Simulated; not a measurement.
A geometry from early in the relaxation of the (000-1) surface of wurtzite CdS, S-terminated, 2x2 with 2 F on 4 top atoms (bottom of the slab: 2 H on 4 bottom sites).

```
CELL_PARAMETERS angstrom
      8.39264     0.00000     0.00000
     -4.19632     7.26824     0.00000
      0.00000     0.00000    31.00000
ATOMIC_POSITIONS crystal
  Cd 0.33542 0.16463 0.31935
  Cd 0.83118 0.16887 0.33043
  Cd 0.33114 0.66880 0.33045
  Cd 0.83538 0.66457 0.31936
  S  0.16715 0.33282 0.35056
  S  0.66636 0.33361 0.35232
  S  0.16635 0.83367 0.35235
  S  0.66719 0.83284 0.35059
  Cd 0.16667 0.33333 0.43439
  Cd 0.66667 0.33333 0.43439
  Cd 0.16667 0.83333 0.43439
  Cd 0.66667 0.83333 0.43439
  S  0.33333 0.16667 0.46160
  S  0.83333 0.16667 0.46160
  S  0.33333 0.66667 0.46160
  S  0.83333 0.66667 0.46160
  Cd 0.33233 0.16501 0.54398
  Cd 0.83257 0.16477 0.54397
  Cd 0.33430 0.66818 0.54495
  Cd 0.83403 0.66845 0.54496
  S  0.16556 0.33119 0.57222
  S  0.66563 0.33117 0.57212
  S  0.16767 0.83524 0.57163
  S  0.66762 0.83533 0.57173
  Cd 0.17636 0.35277 0.65485
  Cd 0.67639 0.35273 0.65483
  Cd 0.15714 0.81424 0.65540
  Cd 0.65712 0.81427 0.65542
  S  0.33187 0.16375 0.68041
  S  0.83187 0.16373 0.68042
  S  0.33442 0.66889 0.68344
  S  0.83445 0.66884 0.68342
  H  0.33306 0.16688 0.26457
  H  0.83310 0.66697 0.26458
  F  0.33373 0.16736 0.73286
  F  0.83366 0.16742 0.73287
```

Slab: 36 atoms, 14.5 Å thick at the start with caps and adatoms; k 3x3x1, smearing 0.025 eV, dipole-corrected; one frame; no symmetry held; no spin, no spin-orbit, no U.

### Question
Which of the free atoms feel forces over three tenths of the largest in PBE, and what are they? Held atoms (counted from 1): 9, 10, 11, 12, 13, 14, 15, 16.

### Answer


| atom | Fx (eV/Å) | Fy | Fz |
|---|---|---|---|
| Cd3 | -0.08 | 0.05 | 0.60 |
| Cd2 | -0.08 | 0.04 | 0.59 |
| S29 | 0.00 | -0.01 | -0.51 |
| S30 | 0.00 | -0.01 | -0.51 |
| Cd27 | 0.00 | -0.36 | -0.02 |
| Cd28 | 0.00 | -0.36 | -0.02 |
| H33 | -0.01 | 0.01 | -0.33 |
| H34 | -0.01 | 0.01 | -0.33 |
| F35 | 0.00 | 0.02 | 0.33 |
| F36 | 0.00 | 0.02 | 0.33 |
| Cd1 | 0.15 | -0.09 | -0.24 |
| Cd4 | 0.15 | -0.08 | -0.24 |
| Cd25 | 0.00 | 0.28 | -0.02 |
| Cd26 | 0.00 | 0.27 | -0.03 |
| S31 | 0.00 | 0.08 | 0.20 |
| S32 | 0.00 | 0.08 | 0.19 |
